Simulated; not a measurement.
This concerns the energy of configuration A over configuration B. The value is E(A) − E(B).

Cell A: a cell of composition Al47H3O72, 3.82 g/cm³, strained in plane, with a, b and their angle held at those of Al2O3 (corundum, R-3c); spin state with PBE: run without spin, k-point mesh 3×3×2.
```
CELL_PARAMETERS angstrom
      9.61749     0.00000     0.00693
     -4.80874     8.32898    -0.01308
      0.00946    -0.01515    13.15465
ATOMIC_POSITIONS crystal
  Al 0.99878 0.99884 0.14784
  Al 0.33164 0.16522 0.18581
  Al 0.16566 0.33168 0.01918
  Al 0.16477 0.33322 0.31531
  Al 0.32860 0.16208 0.47964
  Al 0.16771 0.33730 0.52082
  Al 0.99869 0.00009 0.35141
  Al 0.00026 0.00221 0.64796
  Al 0.16512 0.33182 0.81509
  Al 0.00145 0.99910 0.85289
  Al 0.32976 0.17187 0.68972
  Al 0.33208 0.16502 0.98173
  O  0.34559 0.99904 0.25051
  O  0.48491 0.16474 0.08430
  O  0.99815 0.34589 0.24943
  O  0.33254 0.31875 0.08369
  O  0.15195 0.15276 0.25020
  O  0.17922 0.01187 0.08389
  O  0.18217 0.16956 0.58437
  O  0.32051 0.33285 0.41759
  O  0.33458 0.01873 0.58299
  O  0.16379 0.48573 0.41361
  O  0.49068 0.32630 0.58342
  O  0.01363 0.18019 0.41691
  O  0.01255 0.33209 0.91726
  O  0.15185 0.99882 0.75092
  O  0.16308 0.17709 0.92034
  O  0.99861 0.15190 0.75048
  O  0.31950 0.48749 0.91666
  O  0.34181 0.33928 0.76022
  Al 0.99891 0.49879 0.14783
  Al 0.33188 0.66540 0.18585
  Al 0.16493 0.83155 0.01862
  Al 0.16482 0.83221 0.31452
  Al 0.33119 0.66290 0.48064
  Al 0.16719 0.83394 0.51870
  Al 0.99851 0.50024 0.35146
  Al 0.99928 0.50072 0.64807
  Al 0.16601 0.83145 0.81365
  Al 0.00071 0.49949 0.85199
  Al 0.32996 0.65937 0.67910
  Al 0.33206 0.66529 0.98174
  O  0.34572 0.49892 0.25010
  O  0.48527 0.66533 0.08367
  O  0.99890 0.84636 0.24933
  O  0.33222 0.81843 0.08317
  O  0.15145 0.65265 0.24932
  O  0.17917 0.51228 0.08349
  O  0.17638 0.66892 0.58345
  O  0.31844 0.83259 0.41696
  O  0.32478 0.51688 0.57908
  O  0.16480 0.98537 0.41581
  O  0.48631 0.82126 0.58320
  O  0.01138 0.68019 0.41620
  O  0.01241 0.83122 0.91707
  O  0.15276 0.49989 0.75034
  O  0.16612 0.67935 0.91667
  O  0.99757 0.65241 0.74991
  O  0.31878 0.98493 0.91651
  O  0.34644 0.84467 0.74915
  Al 0.49834 0.99819 0.14856
  Al 0.83203 0.16538 0.18602
  Al 0.66467 0.33185 0.02148
  Al 0.66495 0.33241 0.31332
  Al 0.83345 0.16563 0.48133
  Al 0.67226 0.33506 0.51494
  Al 0.49885 0.99885 0.35273
  Al 0.49783 0.99977 0.64771
  Al 0.66918 0.32426 0.82112
  Al 0.49678 0.99563 0.85137
  Al 0.83271 0.16663 0.68507
  Al 0.83311 0.16538 0.98266
  O  0.84553 0.99909 0.24976
  O  0.98479 0.16556 0.08405
  O  0.49874 0.34596 0.25003
  O  0.83154 0.31806 0.08375
  O  0.65160 0.15197 0.25012
  O  0.67869 0.01168 0.08378
  O  0.67836 0.16803 0.58338
  O  0.81896 0.33244 0.41594
  O  0.83345 0.01556 0.58344
  O  0.66603 0.48650 0.41703
  O  0.98365 0.31973 0.58326
  O  0.51258 0.18056 0.41689
  O  0.51477 0.33114 0.91855
  O  0.65340 0.00110 0.75098
  O  0.66483 0.17544 0.91804
  O  0.49993 0.15479 0.74976
  O  0.81934 0.48358 0.91747
  O  0.84711 0.34530 0.75129
  Al 0.49852 0.49888 0.14840
  Al 0.83226 0.66584 0.18532
  Al 0.66481 0.83088 0.02023
  Al 0.66560 0.83263 0.31515
  Al 0.83176 0.66961 0.48156
  Al 0.66563 0.83150 0.51977
  Al 0.49914 0.49989 0.35222
  Al 0.67227 0.83977 0.81872
  Al 0.49268 0.49105 0.84940
  Al 0.83649 0.67272 0.68092
  Al 0.83133 0.66440 0.98076
  O  0.84522 0.49901 0.24976
  O  0.98479 0.66485 0.08317
  O  0.49858 0.84591 0.25015
  O  0.83177 0.81806 0.08293
  O  0.65207 0.65220 0.24983
  O  0.67898 0.51265 0.08381
  O  0.68924 0.67656 0.58538
  O  0.81974 0.83458 0.41540
  O  0.83257 0.51388 0.58348
  O  0.66601 0.98662 0.41672
  O  0.99074 0.82424 0.58323
  O  0.51384 0.68057 0.41584
  O  0.51307 0.83103 0.91637
  O  0.65906 0.49333 0.75218
  O  0.66419 0.67552 0.91432
  O  0.50868 0.66159 0.74751
  O  0.81984 0.98495 0.91805
  O  0.84696 0.84698 0.75127
  H  0.59305 0.43745 0.69183
  H  0.56150 0.64997 0.68386
  H  0.47844 0.42251 0.57419
```

Cell B: a cell of composition Al47H3O72, 3.83 g/cm³, strained in plane, with a, b and their angle held at those of Al2O3 (corundum, R-3c); spin state with PBE: run without spin, k-point mesh 3×3×2.
```
CELL_PARAMETERS angstrom
      9.61749     0.00000     0.00000
     -4.80874     8.32899     0.00000
      0.00000     0.00000    13.13079
ATOMIC_POSITIONS crystal
  Al 0.00001 0.99986 0.14894
  Al 0.33324 0.16666 0.18663
  Al 0.16715 0.33337 0.02118
  Al 0.16662 0.33395 0.31581
  Al 0.33729 0.16940 0.48247
  Al 0.16782 0.33542 0.52019
  Al 0.00147 0.00106 0.35309
  Al 0.00163 0.00172 0.64748
  Al 0.15708 0.33213 0.81899
  Al 0.00301 0.00057 0.85211
  Al 0.33681 0.16485 0.68084
  Al 0.33331 0.16651 0.98193
  O  0.34677 0.99932 0.24967
  O  0.48629 0.16706 0.08343
  O  0.99993 0.34707 0.25000
  O  0.33405 0.32046 0.08341
  O  0.15332 0.15373 0.25027
  O  0.18024 0.01412 0.08340
  O  0.18132 0.16734 0.58402
  O  0.31994 0.33387 0.41767
  O  0.33213 0.00844 0.58381
  O  0.16545 0.48630 0.41550
  O  0.48857 0.30810 0.58677
  O  0.01386 0.18067 0.41707
  O  0.01260 0.33454 0.91853
  O  0.15603 0.00274 0.75077
  O  0.16755 0.18239 0.91691
  O  0.99879 0.15310 0.75135
  O  0.32140 0.48869 0.91438
  O  0.33697 0.34772 0.74755
  Al 0.00014 0.50015 0.14894
  Al 0.33341 0.66676 0.18663
  Al 0.16667 0.83333 0.01916
  Al 0.16667 0.83333 0.31513
  Al 0.33211 0.66271 0.48247
  Al 0.16667 0.83333 0.51807
  Al 0.99894 0.50041 0.35309
  Al 0.99828 0.49991 0.64748
  Al 0.16667 0.83333 0.81392
  Al 0.99943 0.50243 0.85211
  Al 0.32804 0.66319 0.68084
  Al 0.33320 0.66669 0.98193
  O  0.34694 0.50010 0.25042
  O  0.48641 0.66595 0.08341
  O  0.00068 0.84745 0.24967
  O  0.33388 0.81976 0.08340
  O  0.15255 0.65323 0.24967
  O  0.18077 0.51371 0.08343
  O  0.17632 0.66787 0.58381
  O  0.31919 0.83122 0.41663
  O  0.31954 0.51143 0.58677
  O  0.16878 0.98797 0.41663
  O  0.48601 0.81868 0.58402
  O  0.01203 0.68081 0.41663
  O  0.01407 0.83362 0.91739
  O  0.15169 0.50091 0.75219
  O  0.16638 0.68045 0.91739
  O  0.99726 0.65329 0.75077
  O  0.31955 0.98593 0.91739
  O  0.34671 0.84397 0.75077
  Al 0.49985 0.99999 0.14894
  Al 0.83333 0.16667 0.18719
  Al 0.66663 0.33377 0.02118
  Al 0.66605 0.33267 0.31581
  Al 0.83333 0.16667 0.48152
  Al 0.66458 0.33241 0.52019
  Al 0.49959 0.99853 0.35309
  Al 0.50009 0.99837 0.64748
  Al 0.66787 0.32495 0.81899
  Al 0.49757 0.99699 0.85211
  Al 0.83333 0.16667 0.68438
  Al 0.83333 0.16667 0.98359
  O  0.84714 0.00007 0.25000
  O  0.98657 0.16675 0.08395
  O  0.49990 0.34684 0.25042
  O  0.83325 0.31982 0.08395
  O  0.65293 0.15286 0.25000
  O  0.68018 0.01343 0.08395
  O  0.68047 0.16484 0.58383
  O  0.81933 0.33319 0.41707
  O  0.83516 0.01563 0.58383
  O  0.66613 0.48607 0.41767
  O  0.98437 0.31953 0.58383
  O  0.51370 0.17916 0.41550
  O  0.51131 0.33271 0.91438
  O  0.65431 0.00121 0.75135
  O  0.66546 0.17806 0.91853
  O  0.49909 0.15078 0.75219
  O  0.81761 0.48516 0.91691
  O  0.84690 0.34569 0.75135
  Al 0.50000 0.50000 0.14990
  Al 0.83334 0.66659 0.18663
  Al 0.66623 0.83285 0.02118
  Al 0.66733 0.83338 0.31581
  Al 0.83060 0.66789 0.48247
  Al 0.66759 0.83218 0.52019
  Al 0.50000 0.50000 0.35498
  Al 0.67505 0.84292 0.81899
  Al 0.50000 0.50000 0.85005
  Al 0.83515 0.67196 0.68084
  Al 0.83349 0.66680 0.98193
  O  0.84627 0.49959 0.25027
  O  0.98588 0.66612 0.08340
  O  0.50041 0.84668 0.25027
  O  0.83294 0.81923 0.08343
  O  0.65316 0.65306 0.25042
  O  0.67954 0.51359 0.08341
  O  0.69190 0.68046 0.58677
  O  0.82084 0.83455 0.41550
  O  0.83266 0.51399 0.58402
  O  0.66681 0.98614 0.41707
  O  0.99156 0.82368 0.58381
  O  0.51393 0.68006 0.41767
  O  0.51484 0.83245 0.91691
  O  0.65228 0.48925 0.74755
  O  0.66729 0.67860 0.91438
  O  0.51075 0.66303 0.74755
  O  0.82194 0.98740 0.91853
  O  0.84922 0.84831 0.75219
  H  0.58926 0.43470 0.68265
  H  0.56530 0.65456 0.68265
  H  0.34544 0.41074 0.68265
```

Computed with an electronic-structure code (plane waves, PAW), the program's default PAW set, cutoff 420 eV, 500 eV for r2SCAN. The structures are at rest with PBE, within the held lattices; other levels are single points on them. HSE06 runs on coarser k-point meshes, mended by the PBE difference between the two meshes. Neutral cells; Fermi-Dirac smearing of at most 0.05 eV in the solids, energies taken to zero width. The lattices are those relaxed with PBE or held as stated, so at other levels the solids can be strained, which adds to the spread. Larger cells are relaxed from a start prepared with the learned potential CHGNet, on a coarser mesh till forces fall under 0.03 eV/Å, which some starts already meet. A dispersion term (D3(BJ), or D4 for r2SCAN) was computed beside these levels and is taken off wherever the name lacks it. The PAW files were made for PBE and serve at the other functionals too. Space groups of crystals are read within 0.01 Å. Nuclei at rest; no vibrational terms. No structure search was made; lower ones may exist. Values are for these cell sizes. Cell B has symmetry P3 within 0.02 Å and got no random move, so less symmetric positions, which may lie lower, weren't tried.

What value does HSE06 give?

-0.25 eV for A less B, so A lies lower.

What do the other levels give, and how wide is the spread?


| Level | value (eV) | less HSE06 |
|---|---|---|
| PBE | -0.30 | -0.05 |
| r2SCAN | -0.27 | -0.02 |

The levels shown span only 0.05 eV, too little to tell them apart.

The program is a first-principles code.
